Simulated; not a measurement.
B20 (FeSi-type) SiOs, treated with HSE06 (PAW).

Numerical settings: plane-wave cutoff 500 eV, 6×6×6 k mesh, gaussian smearing 0.02 eV, no spin polarisation, scalar-relativistic PAW data made under PBE.

Cell (relaxed with r²SCAN):

```xyz
8
Lattice="4.7578 0.0000 0.0000 0.0000 4.7578 0.0000 0.0000 0.0000 4.7578" Properties=species:S:1:pos:R:3 pbc="T T T"
Si     0.7824     1.5965     3.1613
Si     1.5965     3.1613     0.7824
Si     3.1613     0.7824     1.5965
Si     3.9754     3.9754     3.9754
Os     4.1697     2.9669     1.7908
Os     2.9669     1.7908     4.1697
Os     1.7908     4.1697     2.9669
Os     0.5881     0.5881     0.5881
```

Predict the band gap.


* **band gap**: 1.19 eV (on the SCF k mesh)

Note: cell and atoms aren't relaxed at this level (largest force component 0.06 eV/Å, pressure -3.3 GPa).

Spin–orbit coupling is not included.

Computed values are for the static lattice.
